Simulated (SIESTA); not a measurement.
Worked example: self-consistent single point of PbTe (I4mm, 2 atoms in the cell) in SIESTA.

Method: SIESTA 5.4.2 with GGA PBE, numerical atomic orbitals DZP, PseudoDojo PBE standard norm-conserving potentials (rewritten from UPF to PSML).

```yaml
crystal:
  lattice:
    - [0.00000, 3.22031, 3.22031]
    - [3.22031, 0.00000, 3.22031]
    - [3.22031, 3.22031, 0.00000]
  atoms:
    - { symbol: Te, position: [0.50776, 0.50776, 0.49224] }
    - { symbol: Pb, position: [0.00000, 0.00000, 0.00000] }
```

Reference input (self-consistent single point, DFT, GGA PBE, numerical atomic orbitals DZP, PseudoDojo PBE standard norm-conserving potentials (rewritten from UPF to PSML)): XC.functional = GGA; XC.authors = PBE; potentials = PseudoDojo PBE standard; PAO.BasisSize = DZP; PAO.EnergyShift = 0.01 Ry; MeshCutoff = 400 Ry; kgrid.MonkhorstPack = 7 7 7; OccupationFunction = FD; ElectronicTemperature = 0.05 eV; MaxSCFIterations = 150; SCF.Mixer.Method = Broyden; SCF.Mixer.Weight = 0.2. This run's input differs from it in these lines:

```diff
@@ -28,5 +28,5 @@
 %block kgrid.MonkhorstPack
-    7   0   0  0.0
-    0   7   0  0.0
-    0   0   7  0.0
+   13   0   0  0.5
+    0  13   0  0.5
+    0   0  13  0.5
 %endblock kgrid.MonkhorstPack
```

Output, abridged:

```
        iscf     Eharris(eV)        E_KS(eV)     FreeEng(eV)     dDmax    Ef(eV) dHmax(eV)
   scf:    1    -4754.532832    -4751.635216    -4751.635217  0.717522 -3.066789  3.506214
   scf:    2    -4751.898385    -4751.773220    -4751.773221  0.032775 -3.132027  2.368428
   scf:    3    -4751.945430    -4751.877990    -4751.877991  0.062415 -3.270883  0.748659
   scf:    4    -4751.889194    -4751.885036    -4751.885037  0.015615 -3.330483  0.019773
   scf:    5    -4751.885086    -4751.885062    -4751.885063  0.000250 -3.329460  0.018344
   scf:    6    -4751.885105    -4751.885085    -4751.885085  0.000566 -3.327969  0.006705
   scf:    7    -4751.885092    -4751.885089    -4751.885089  0.000298 -3.327177  0.001281
   scf:    8    -4751.885089    -4751.885089    -4751.885089  0.000053 -3.326988  0.000426
SCF Convergence by DM+H criterion
max |DM_out - DM_in|         :     0.0000532715
max |H_out - H_in|      (eV) :     0.0004257819
SCF cycle converged after 8 iterations

Using DM_out to compute the final energy and forces

siesta: E_KS(eV) =            -4751.8851

siesta: E_KS - E_eggbox =     -4751.8851

siesta: Atomic forces (eV/Ang):
     1    0.000206    0.000206   -0.085386
     2   -0.000206   -0.000206    0.082945
   Tot   -0.000000   -0.000000   -0.002441
   Max    0.085386
   Res    0.048598    sqrt( Sum f_i^2 / 3N )
   Max    0.085386    constrained

Stress tensor Voigt[x,y,z,yz,xz,xy] (kbar):      -30.22      -30.22      -31.72       -0.19       -0.19       -0.19
(Free)E + p*V (eV/cell)    -4750.6043
Target enthalpy (eV/cell)    -4751.8851

siesta: Program's energy decomposition (eV):
siesta: FreeEng =     -4751.885089

   [... lines left out ...]
siesta:    -0.018864   -0.000118   -0.000118
siesta:    -0.000118   -0.018864   -0.000118
siesta:    -0.000118   -0.000118   -0.019797

siesta: Cell volume =         66.791783 Ang**3

siesta: Pressure (static):
siesta:                Solid            Molecule  Units
siesta:           0.00020884          0.00022373  Ry/Bohr**3
siesta:           0.01917519          0.02054222  eV/Ang**3
siesta:          30.72203848         32.91227130  kBar
```

The run converged in 8 iterations. Against the reference run the free energy is nearly the same (within 1 meV/atom), the pressure stays at 3.07 GPa, the largest force goes from 0.079 to 0.085 eV/Å and the gap on the mesh goes from 1.103 to 0.822 eV.

The starting cell has typed, rounded lattice constants, without a prior relaxation at this level. Its lattice was rescaled by up to half a per cent. One atom was moved a little off its site on purpose. Spin-orbit coupling is off. Values carry the incompleteness of an atom-centred basis. The band edges of rock-salt PbTe lie at L. The unshifted 7 7 7 mesh holds Γ but not L, so its gap is too wide. The shifted 13 13 13 mesh holds L but not Γ. The change in gap therefore comes from which k-points are sampled, not from a change in the bands.
